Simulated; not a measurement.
Starting geometry of a relaxation of a model of amorphous Ti20Al18C12, as a machine-learned potential (CHGNet) left it. It is a model cell: composition and starting density were chosen by hand, and all elements were melted together.

```yaml
crystal:
  lattice:
    - [8.85344, 0.00000, 0.00000]
    - [0.00000, 8.85344, 0.00000]
    - [0.00000, 0.00000, 8.85344]
  atoms:
    - { symbol: Ti, position: [0.15227, 0.08430, 0.77972] }
    - { symbol: Ti, position: [0.83866, 0.24324, 0.30838] }
    - { symbol: Ti, position: [0.36180, 0.59173, 0.50107] }
    - { symbol: Ti, position: [0.81007, 0.64014, 0.30927] }
    - { symbol: Ti, position: [0.37293, 0.23983, 0.05463] }
    - { symbol: Ti, position: [0.25098, 0.56264, 0.87858] }
    - { symbol: Ti, position: [0.56412, 0.44531, 0.88855] }
    - { symbol: Ti, position: [0.72305, 0.66519, 0.61916] }
    - { symbol: Ti, position: [0.73204, 0.15547, 0.97069] }
    - { symbol: Ti, position: [0.86969, 0.21692, 0.68043] }
    - { symbol: Ti, position: [0.54357, 0.45547, 0.23528] }
    - { symbol: Ti, position: [0.26976, 0.34234, 0.67241] }
    - { symbol: Ti, position: [0.10831, 0.13988, 0.44832] }
    - { symbol: Ti, position: [0.16131, 0.44523, 0.22934] }
    - { symbol: Ti, position: [0.85755, 0.94542, 0.46994] }
    - { symbol: Ti, position: [0.61406, 0.37070, 0.55968] }
    - { symbol: Ti, position: [0.89466, 0.90555, 0.83628] }
    - { symbol: Ti, position: [0.37608, 0.69209, 0.13427] }
    - { symbol: Ti, position: [0.99564, 0.48682, 0.51704] }
    - { symbol: Ti, position: [0.06846, 0.07178, 0.10309] }
    - { symbol: Al, position: [0.70206, 0.69183, 0.99923] }
    - { symbol: Al, position: [0.80722, 0.91942, 0.16049] }
    - { symbol: Al, position: [0.64017, 0.98000, 0.65539] }
    - { symbol: Al, position: [0.09580, 0.78447, 0.64376] }
    - { symbol: Al, position: [0.83570, 0.43772, 0.08129] }
    - { symbol: Al, position: [0.58830, 0.11543, 0.28650] }
    - { symbol: Al, position: [0.36947, 0.25588, 0.39308] }
    - { symbol: Al, position: [0.53257, 0.94153, 0.01816] }
    - { symbol: Al, position: [0.12009, 0.76650, 0.34152] }
    - { symbol: Al, position: [0.07124, 0.32723, 0.93620] }
    - { symbol: Al, position: [0.55781, 0.81186, 0.36794] }
    - { symbol: Al, position: [0.46152, 0.14781, 0.78963] }
    - { symbol: Al, position: [0.47425, 0.74603, 0.77857] }
    - { symbol: Al, position: [0.93421, 0.56141, 0.81873] }
    - { symbol: Al, position: [0.34918, 0.95190, 0.55907] }
    - { symbol: Al, position: [0.24627, 0.87171, 0.93927] }
    - { symbol: Al, position: [0.32194, 0.98416, 0.25046] }
    - { symbol: Al, position: [0.02543, 0.70957, 0.06419] }
    - { symbol: C, position: [0.71942, 0.15869, 0.49653] }
    - { symbol: C, position: [0.79286, 0.44715, 0.68140] }
    - { symbol: C, position: [0.93431, 0.71539, 0.48898] }
    - { symbol: C, position: [0.64827, 0.29508, 0.11961] }
    - { symbol: C, position: [0.93083, 0.44925, 0.28880] }
    - { symbol: C, position: [0.95296, 0.13339, 0.89988] }
    - { symbol: C, position: [0.96165, 0.03706, 0.29099] }
    - { symbol: C, position: [0.36799, 0.47266, 0.06886] }
    - { symbol: C, position: [0.43781, 0.51715, 0.70656] }
    - { symbol: C, position: [0.00734, 0.01092, 0.62885] }
    - { symbol: C, position: [0.20391, 0.39231, 0.45791] }
    - { symbol: C, position: [0.60026, 0.58693, 0.42444] }
```

The numbers are results of PBE, scalar-relativistic without spin-orbit coupling (plane waves to 420 eV, PAW), not measurements. Sampling: one k-point at (1/4, 1/4, 1/4); Fermi-Dirac width 0.1 eV; no spin polarisation. One k-point is coarse where levels lie close to the Fermi energy, as here: forces can move by some tenths of an eV/Å on a denser mesh. The cell may change its volume and shape.

Neighbours within Ti-Ti 3.86 Å, Ti-Al 3.42 Å, Ti-C 2.66 Å, Al-Al 3.00 Å, Al-C 2.44 Å, C-C 1.82 Å count as bonded.

### Question
What does the relaxation do?

### Answer
The energy falls by 48 meV/atom in 26 steps, and the largest force component goes from 1.22 to 0.028 eV/Å. The calculation finished and met its thresholds. The volume changes by +1.5 %, to 704.5 Å³ (the energy change holds a step of up to some meV/atom where a fresh plane-wave basis is taken at the new cell). Stress components of up to 0.0 GPa stay. Mean coordination at one set of cut-offs (metal atoms count anions alone where O, N, F or Cl are present): Ti 15.45 to 15.10, Al 10.50 to 10.00, C 5.83 to 5.83.

### Question
Which 12 atoms move most, and how (Å, apart from the cell's own change and a common shift)?

### Answer

```tsv
atom	dx	dy	dz
Ti16	0.57	0.15	-0.91
C46	-0.43	0.02	0.64
Ti7	0.37	-0.18	-0.63
Ti11	0.01	0.43	-0.54
Al28	-0.63	0.28	-0.02
Al27	0.03	0.59	-0.32
C42	-0.31	0.23	-0.56
Ti2	0.56	-0.32	-0.08
C43	-0.58	-0.14	0.22
Ti20	0.41	-0.47	0.01
Al37	0.31	0.33	0.42
Al26	0.21	0.43	-0.32
```
